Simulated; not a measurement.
**Effect of biaxial strain −1.00 %, plane normal [001], relaxed out of plane on Ta**

Start from Ta in the bcc (W type) structure (space group Im-3m, No. 229; a = 3.320 Å; relaxed with 0.1 eV smearing). Axes: x, y, z lie along the cube axes.

Modification: biaxial strain −1.00 %, plane normal [001], relaxed out of plane (Cartesian); in-plane vectors clamped, the third vector and the atoms free.

All numbers come from PBE, PAW, 420 eV (scalar-relativistic without spin-orbit coupling). Settings: 28×28×28 k-points, 0.1 eV Fermi–Dirac smearing.

The space group changes from Im-3m (No. 229) to I4/mmm (No. 139) and the energy increases by 2.7 meV/atom. The pressure (mean of the normal stresses, compression positive) goes from zero to 1.6 GPa and the band gap remains zero. The out-of-plane strain comes out as +1.24 % and the ratio −ε⊥/ε∥ comes out as 1.24. The mean in-plane stress (compression positive) amounts to +2.4 GPa.

Final structure (turned so that z lies along the plane normal):

```
Ta
1.0
    3.28725     0.00000     0.00000
    0.00000     3.28725     0.00000
    1.64363    -1.64363     1.68074
Ta
1
Direct
  0.00000   0.00000   0.00000
```

Stability against distortions was not tested. All final runs are without spin polarisation.
